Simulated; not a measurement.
# (Hf,Ti)O2: HfTiO$_{4}$

A 24-atom cell of (Hf,Ti)O2 started in the monoclinic (baddeleyite) structure, site fractions Hf 0.500, Ti 0.500, short-range order -0.43 among the nearest mixed sites of the first mixed sublattice (0 is random, a negative value favours unlike neighbours), space group Pc at the end, its cell sheared by up to 3° against the end member's.

Values marked by level come from PBE (plane waves to 420 eV, PAW); PBE with spin-orbit coupling (plane waves to 420 eV, PAW). Geometries and values that name no level are of the first. Values not marked SOC have no spin–orbit coupling; the runs are not spin-polarised; PBE gaps are too small against experiment. Its k-point mesh 2×4×4, Fermi–Dirac width 0.01 eV.

volume per atom: 11.09 Å³
Hf–O bonds (within 1.22 times the sum of covalent radii): 2.156 Å on average, from 2.071 to 2.275 (28)
O–Ti bonds (within 1.22 times the sum of covalent radii): 2.028 Å on average, from 1.839 to 2.435 (24)
check of the structure type: not passed: over a tenth of the atoms count other neighbours than the ideal type within 1.2 times their shortest bond (scaled by covalent radii), so no mixing enthalpy is given
PBE gap over the mesh and listed points off it: 2.90 eV
PBE+SOC gap over the mesh and listed points off it: 2.89 eV

```yaml
crystal:
  lattice:
    - [9.86116, 0.00001, -1.44440]
    - [0.00001, 4.99245, -0.00002]
    - [0.16710, 0.00000, 5.38386]
  atoms:
    - { symbol: Hf, position: [0.14380, 0.46657, 0.71366] }
    - { symbol: Hf, position: [0.64380, 0.46657, 0.71366] }
    - { symbol: Ti, position: [0.37679, 0.53096, 0.29880] }
    - { symbol: Ti, position: [0.87679, 0.53096, 0.29880] }
    - { symbol: Ti, position: [0.37679, 0.96891, 0.79880] }
    - { symbol: Ti, position: [0.87679, 0.96891, 0.79880] }
    - { symbol: Hf, position: [0.14380, 0.03330, 0.21366] }
    - { symbol: Hf, position: [0.64380, 0.03331, 0.21366] }
    - { symbol: O, position: [0.02456, 0.20148, 0.88692] }
    - { symbol: O, position: [0.52456, 0.20148, 0.88692] }
    - { symbol: O, position: [0.46170, 0.79684, 0.13951] }
    - { symbol: O, position: [0.96170, 0.79684, 0.13951] }
    - { symbol: O, position: [0.46170, 0.70303, 0.63951] }
    - { symbol: O, position: [0.96170, 0.70303, 0.63951] }
    - { symbol: O, position: [0.02456, 0.29839, 0.38692] }
    - { symbol: O, position: [0.52456, 0.29839, 0.38692] }
    - { symbol: O, position: [0.21779, 0.80550, 0.90869] }
    - { symbol: O, position: [0.71779, 0.80550, 0.90869] }
    - { symbol: O, position: [0.27547, 0.30064, 0.05155] }
    - { symbol: O, position: [0.77547, 0.30064, 0.05155] }
    - { symbol: O, position: [0.27547, 0.19923, 0.55155] }
    - { symbol: O, position: [0.77547, 0.19923, 0.55155] }
    - { symbol: O, position: [0.21779, 0.69437, 0.40869] }
    - { symbol: O, position: [0.71779, 0.69437, 0.40869] }
```
